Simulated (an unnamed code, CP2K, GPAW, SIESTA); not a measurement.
One structure in several programs: CuI (F-43m, 2 atoms in the cell)

Band-structure calculation.

```xyz
2
Lattice="0.0000 3.0250 3.0250 3.0250 0.0000 3.0250 3.0250 3.0250 0.0000" Properties=species:S:1:pos:R:3 pbc="T T T"
Cu     0.0000     0.0000     0.0000
I      1.5125     1.5125     1.5125
```

Shared settings, as the unnamed code writes them: kpoints.mp_grid.grid = 5 5 5; scf.occupations.method = fermi_dirac; scf.occupations.width = 0.0007 Ry. Potentials and cutoffs stand in the table.

| code | model | gap along the path (eV) | smallest direct gap (eV) | cutoff |
|---|---|---|---|---|
| unnamed code | PBE, default PAW files | 1.14 | 1.14 | 30.9 Ry |
| GPAW | PBE, GPAW PAW datasets PBE (gpaw-data 1.0.1) | 1.16 | 1.16 | 800 eV |
| CP2K | PBE, GPW, DZVP-MOLOPT-SR-GTH basis, GTH-PBE potentials (GTH_POTENTIALS) | 1.18 | 1.18 | grid 600 Ry |
| SIESTA | GGA PBE, numerical atomic orbitals DZP, PseudoDojo PBE standard norm-conserving potentials (rewritten from UPF to PSML) | 1.96 | 1.96 | grid 350 Ry |

On the unnamed code's run: spin-orbit coupling is off.

The spread over the programs that give each value: gap along the path within 0.82 eV; smallest direct gap within 0.82 eV.

CP2K and SIESTA use small atom-centred bases, whose incompleteness enters pressures, forces and empty levels differently from a plane-wave cutoff.

In the gap along the path, SIESTA stands apart from the plane-wave programs.

The starting cell has typed, rounded lattice constants, without a prior relaxation at this level.

Left out of this page: Quantum ESPRESSO, Elk and FLEUR (not drawn, or without a comparable value); ABINIT (with a known weakness of the program).

Keys are those of the unnamed code.
